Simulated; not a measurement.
A structure of (C)2/(BN)14 zinc blende (110) superlattice on C off equilibrium:

```yaml
crystal:
  lattice:
    - [2.52547, 0.00000, 0.00000]
    - [0.00000, 3.57155, 0.00000]
    - [0.00000, 0.00000, 20.70883]
  atoms:
    - { symbol: C, position: [0.00000, 0.00000, 0.00000] }
    - { symbol: C, position: [0.50000, 0.25000, 0.00000] }
    - { symbol: C, position: [0.50000, 0.50000, 0.06098] }
    - { symbol: C, position: [0.00000, 0.75000, 0.06098] }
    - { symbol: B, position: [0.00000, 0.00000, 0.12282] }
    - { symbol: N, position: [0.50000, 0.25000, 0.12282] }
    - { symbol: B, position: [0.50000, 0.50000, 0.18554] }
    - { symbol: N, position: [0.00000, 0.75000, 0.18554] }
    - { symbol: B, position: [0.00000, 0.00000, 0.24826] }
    - { symbol: N, position: [0.50000, 0.25000, 0.24826] }
    - { symbol: B, position: [0.50000, 0.50000, 0.31098] }
    - { symbol: N, position: [0.00000, 0.75000, 0.31098] }
    - { symbol: B, position: [0.00000, 0.00000, 0.37369] }
    - { symbol: N, position: [0.50000, 0.25000, 0.37369] }
    - { symbol: B, position: [0.50000, 0.50000, 0.43641] }
    - { symbol: N, position: [0.00000, 0.75000, 0.43641] }
    - { symbol: B, position: [0.00000, 0.00000, 0.49913] }
    - { symbol: N, position: [0.50000, 0.25000, 0.49913] }
    - { symbol: B, position: [0.50000, 0.50000, 0.56185] }
    - { symbol: N, position: [0.00000, 0.75000, 0.56185] }
    - { symbol: B, position: [0.00000, 0.00000, 0.62456] }
    - { symbol: N, position: [0.50000, 0.25000, 0.62456] }
    - { symbol: B, position: [0.50000, 0.50000, 0.68728] }
    - { symbol: N, position: [0.00000, 0.75000, 0.68728] }
    - { symbol: B, position: [0.00000, 0.00000, 0.75000] }
    - { symbol: N, position: [0.50000, 0.25000, 0.75000] }
    - { symbol: B, position: [0.50000, 0.50000, 0.81272] }
    - { symbol: N, position: [0.00000, 0.75000, 0.81272] }
    - { symbol: B, position: [0.00000, 0.00000, 0.87544] }
    - { symbol: N, position: [0.50000, 0.25000, 0.87544] }
    - { symbol: B, position: [0.50000, 0.50000, 0.93815] }
    - { symbol: N, position: [0.00000, 0.75000, 0.93815] }
```

Calculation: PBE (plane waves to 420 eV, PAW). Scalar-relativistic, without spin–orbit coupling. Its k-point mesh 9×7×1, Fermi–Dirac width 0.01 eV.

**Question.** What forces act on the atoms (eV/Å, in the order given), and what is the pressure?

**Answer.** 
| atom | Fx | Fy | Fz |
|---|---|---|---|
| C1 | 0.000 | -0.316 | 0.153 |
| C2 | 0.000 | -1.405 | 0.828 |
| C3 | 0.000 | -0.316 | -0.153 |
| C4 | 0.000 | -1.405 | -0.828 |
| B5 | 0.000 | 0.207 | 0.498 |
| N6 | 0.000 | 1.163 | 0.175 |
| B7 | 0.000 | 0.153 | -0.007 |
| N8 | 0.000 | 0.276 | 0.341 |
| B9 | 0.000 | -0.151 | -0.001 |
| N10 | 0.000 | 0.039 | -0.085 |
| B11 | 0.000 | -0.031 | 0.003 |
| N12 | 0.000 | 0.073 | 0.030 |
| B13 | 0.000 | -0.072 | 0.000 |
| N14 | 0.000 | 0.059 | -0.010 |
| B15 | 0.000 | -0.059 | 0.000 |
| N16 | 0.000 | 0.063 | 0.004 |
| B17 | 0.000 | -0.063 | 0.000 |
| N18 | 0.000 | 0.062 | -0.002 |
| B19 | 0.000 | -0.063 | 0.000 |
| N20 | 0.000 | 0.062 | 0.002 |
| B21 | 0.000 | -0.059 | 0.000 |
| N22 | 0.000 | 0.063 | -0.004 |
| B23 | 0.000 | -0.072 | 0.000 |
| N24 | 0.000 | 0.059 | 0.010 |
| B25 | 0.000 | -0.031 | -0.003 |
| N26 | 0.000 | 0.073 | -0.030 |
| B27 | 0.000 | -0.151 | 0.001 |
| N28 | 0.000 | 0.039 | 0.085 |
| B29 | 0.000 | 0.153 | 0.007 |
| N30 | 0.000 | 0.276 | -0.341 |
| B31 | 0.000 | 0.207 | -0.498 |
| N32 | 0.000 | 1.163 | -0.175 |

Pressure: 6.76 GPa.
